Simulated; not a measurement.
# NaCl, carrier doping

Consider NaCl in the rock salt structure (space group Fm-3m, No. 225; a = 5.602 Å).

Carriers are added at fixed cell with a uniform background, without spin polarisation and with the ions on their ideal sites. The holes are thus spread over the valence band, whereas in real NaCl they self-trap on pairs of chloride ions (V_K centres); the Fermi–Dirac width is that of 300 K.

Computed with Kohn–Sham DFT with the PBEsol functional, run with PAW and 420 eV plane waves, no spin-orbit coupling.

Notes on the quantities. Fermi level from band edge: Fermi level relative to the doped band's edge (positive inside the band; to 0.05 eV).

```json
[
 {"variant": "undoped", "gap between the host's bands": "5.01 eV", "Fermi level from band edge": "–"},
 {"variant": "electrons 1.0×10^21 cm⁻³", "gap between the host's bands": "4.96 eV", "Fermi level from band edge": "+0.80 eV"},
 {"variant": "electrons 3.0×10^21 cm⁻³", "gap between the host's bands": "4.87 eV", "Fermi level from band edge": "+1.40 eV"},
 {"variant": "electrons 7.0×10^21 cm⁻³", "gap between the host's bands": "4.72 eV", "Fermi level from band edge": "+2.05 eV"},
 {"variant": "holes 1.0×10^21 cm⁻³", "gap between the host's bands": "5.08 eV", "Fermi level from band edge": "+0.05 eV"},
 {"variant": "holes 3.0×10^21 cm⁻³", "gap between the host's bands": "5.23 eV", "Fermi level from band edge": "+0.10 eV"},
 {"variant": "holes 7.0×10^21 cm⁻³", "gap between the host's bands": "…", "Fermi level from band edge": "…"}
]
```

Problem. Some entries are withheld; estimate them.

Solution. 
- holes 7.0×10^21 cm⁻³, gap between the host's bands: 5.53 eV
- holes 7.0×10^21 cm⁻³, Fermi level from band edge: +0.15 eV

Carriers are added with a uniform compensating background; total energy and stress of such cells depend on the potential's zero and are not compared; many-body gap narrowing is missing at this level. No phonon test of stability was made.
